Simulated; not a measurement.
Take BAs in the zinc blende structure (space group F-43m, No. 216; a = 4.809 Å) as the base. Axes: x, y, z lie along the cube axes.

Now apply this change: tensile biaxial strain of 1.00 % in the plane normal to [001], as in epitaxy on a mismatched substrate; the out-of-plane cell vector and the atoms relax.

Level of theory: PBE (plane waves to 420 eV, PAW, no spin-orbit coupling).

Give the band edges at the high-symmetry points of the new zone, measured from its valence-band maximum.


| point | valence edge (eV) | conduction edge (eV) |
|---|---|---|
| Γ | 0.00 | 3.08 |
| X | -3.96 | 1.45 |
| P | -5.09 | 5.29 |
| N | -1.77 | 2.38 |
| M | -4.11 | 1.27 |
| S | -3.57 | 1.82 |
| S₀ | -3.57 | 1.82 |
| R | -5.07 | 5.06 |
| G | -5.07 | 5.06 |

The gap is 1.01 eV, indirect, Γ → Γ–M (82 % along).

Stability against distortions was not tested. Labels are those of the standard path for the cell's own space group.

The program is an electronic-structure code.
